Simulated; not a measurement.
Response to strain in CsPbCl3

The parent structure is CsPbCl3 in the cubic perovskite structure (space group Pm-3m, No. 221; a = 5.521 Å). Axes: x, y, z lie along the cube axes.

Strains are applied to the cell and any free atomic positions relax; under biaxial strain the out-of-plane vector relaxes too.

All numbers come from an electronic-structure code, LDA, PAW, cutoff 420 eV, spin-orbit coupling left out.

Notes on the quantities. pressure: mean of the normal stresses, compression positive; energy relative to the base: free energy F.

| variant | volume per atom | band gap | pressure | energy relative to the base |
|---|---|---|---|---|
| base | 33.65 Å³ | 1.53 eV | 0.00 GPa | 0 meV/atom |
| biaxial strain −3.00 %, plane normal [001], relaxed out of plane | 31.92 Å³ | 1.01 eV | 1.89 GPa | +16 meV/atom |
| biaxial strain −2.40 %, plane normal [001], relaxed out of plane | 32.26 Å³ | 1.12 eV | 1.45 GPa | +10 meV/atom |
| biaxial strain −1.80 %, plane normal [001], relaxed out of plane | 32.61 Å³ | 1.23 eV | 1.05 GPa | +5.7 meV/atom |
| biaxial strain −1.20 %, plane normal [001], relaxed out of plane | 32.95 Å³ | 1.33 eV | 0.67 GPa | +2.5 meV/atom |
| biaxial strain −0.60 %, plane normal [001], relaxed out of plane | 33.30 Å³ | 1.43 eV | 0.32 GPa | +0.6 meV/atom |

Spin-orbit coupling, missing from the scalar runs, can matter with Pb. Stability against distortions was not tested. Many cubic perovskites are stable only at high temperature; tilts and polar distortions were not tested. This is not the structure that CsPbCl3 has at room temperature and ambient pressure.
